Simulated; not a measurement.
Start of a relaxation of fcc Pt (0 0 1) on zinc-blende GaAs (0 0 1) (film strained to the substrate, faces as cut), prepared with a machine-learned potential:

```
CELL_PARAMETERS angstrom
      4.06279     0.00000     0.06133
      0.00000     4.06279    -0.07536
     -1.23133    -0.56641    26.90863
ATOMIC_POSITIONS crystal
  As 0.06876 0.47024 0.07082
  As 0.11049 0.49100 0.28883
  As 0.58535 0.97998 0.18145
  As 0.17238 0.58464 0.50653
  As 0.64568 0.02194 0.39577
  Ga 0.07413 0.98471 0.12723
  Ga 0.56053 0.21416 0.02513
  Ga 0.13840 0.00393 0.34296
  Ga 0.60092 0.49818 0.23458
  Ga 0.94668 0.10232 0.55308
  Ga 0.66030 0.53405 0.45027
  Pt 0.99376 0.14611 0.68214
  Pt 0.49666 0.64733 0.68288
  Pt 0.47887 0.12391 0.61088
  Pt 0.98991 0.62172 0.60994
  Pt 0.02374 0.18806 0.82486
  Pt 0.52418 0.68747 0.82490
  Pt 0.50938 0.16920 0.75328
  Pt 0.00853 0.66819 0.75382
  Pt 0.05118 0.23151 0.96825
  Pt 0.55312 0.72016 0.96758
  Pt 0.53745 0.20426 0.89629
  Pt 0.03923 0.70693 0.89562
```

Calculation: PBE (plane waves to 420 eV, PAW). No spin–orbit coupling; the runs are not spin-polarised. Its k-point mesh 8×8×1, Fermi–Dirac width 0.05 eV.

Held fixed: cell quantities a, b, gamma; free forces relaxed under 0.04 eV/Å.

**Question.** What does it relax into, and how much energy is released?

**Answer.** The energy falls by 0.838 eV, and the end has space group P1.

```
CELL_PARAMETERS angstrom
      4.06135     0.00173     0.12423
      0.00167     4.06077    -0.14866
     -0.82256    -1.04228    27.43697
ATOMIC_POSITIONS crystal
  As 0.05534 0.35188 0.07923
  As 0.05658 0.45759 0.28913
  As 0.55743 0.90473 0.18413
  As 0.05554 0.56145 0.49883
  As 0.55602 0.01059 0.39412
  Ga 0.05752 0.87842 0.13147
  Ga 0.55458 0.32325 0.02427
  Ga 0.05634 0.98409 0.34166
  Ga 0.55677 0.43126 0.23658
  Ga 0.05457 0.08827 0.55374
  Ga 0.55597 0.53706 0.44671
  Pt 0.05479 0.15344 0.68473
  Pt 0.55476 0.65353 0.68498
  Pt 0.55491 0.11761 0.61207
  Pt 0.05511 0.61813 0.61358
  Pt 0.05427 0.22349 0.82394
  Pt 0.55408 0.72293 0.82278
  Pt 0.55449 0.18859 0.75471
  Pt 0.05444 0.68851 0.75427
  Pt 0.05410 0.29411 0.96418
  Pt 0.55421 0.79449 0.96599
  Pt 0.55386 0.25826 0.89283
  Pt 0.05396 0.75831 0.89317
```
